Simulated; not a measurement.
K, element substitutions

The parent structure is K in the bcc (W type) structure (space group Im-3m, No. 229).

```
K
1.0
   -2.60616     2.60616     2.60616
    2.60616    -2.60616     2.60616
    2.60616     2.60616    -2.60616
K
1
Cartesian
  0.00000   0.00000   0.00000
```

Each row replaces one element on all its sites; cell and atoms are relaxed.

Levels (PAW): PBEsol (420 eV, no SOC); r2SCAN (500 eV, without spin-orbit coupling).

Pressures by level, all at the geometries relaxed with PBEsol:

```json
[
 {"case": "base", "PBEsol": "0.0 GPa", "r2SCAN": "0.3 GPa"},
 {"case": "K → Li", "PBEsol": "0.0 GPa", "r2SCAN": "___"},
 {"case": "K → Cs", "PBEsol": "0.0 GPa", "r2SCAN": "0.3 GPa"},
 {"case": "K → Rb", "PBEsol": "0.0 GPa", "r2SCAN": "0.3 GPa"}
]
```

Q: What belongs in the blanks?

A: 
- K → Li, r2SCAN: 0.5 GPa

Single points use the geometry relaxed with PBEsol. Their cutoffs differ, which shifts pressures a little. No phonon test of stability was made. All final runs are without spin polarisation.
